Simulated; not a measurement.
```xyz
2
Lattice="2.6779 0.0000 0.0000 0.0000 2.6779 0.0000 0.0000 0.0000 3.7252" Properties=species:S:1:pos:R:3 pbc="T T T"
Co     0.0000     0.0000     0.0000
Pt     1.3389     1.3389     1.8626
```

The cell is taken as given; by PBEsol it stands under a pressure of -6.9 GPa.

Signs of the converged moments (0: under 0.4 μB), in the order of the atoms: + +.

Imposed collinear ferromagnetic reference state. Couplings at constrained moments on a 14×14×10 mesh. Fermi-Dirac width 0.1 eV. Tables hold the largest couplings alone.

Convention: E = −Σ J_ij e_i·e_j over ordered pairs i ≠ j of unit vectors, so each pair counts twice and J > 0 favours parallel moments.

**Question.** State the site moments and the largest exchange couplings according to PBEsol run with an electronic-structure code.

**Answer.** Moments (μB, in spheres of 0.41 times each site's shortest bond): Co1 1.91, Pt2 0.41.

```json
[
 {"site": "Co1", "partner": "Pt2", "distance (Å)": "2.66", "neighbours": "8", "J (meV)": "9.33"},
 {"site": "Co1", "partner": "Co1", "distance (Å)": "2.68", "neighbours": "4", "J (meV)": "15.5"},
 {"site": "Co1", "partner": "Co1", "distance (Å)": "3.73", "neighbours": "2", "J (meV)": "-4.16"},
 {"site": "Co1", "partner": "Co1", "distance (Å)": "5.31", "neighbours": "8", "J (meV)": "-5.50"}
]
```

**Question.** What do the couplings say of this order and of its ordering temperature?

**Answer.** The imposed order is stable against small rotations, though it was not shown to be the lowest; its couplings give 650 K (Tyablikov) and 880 K (mean field) for classical moments.
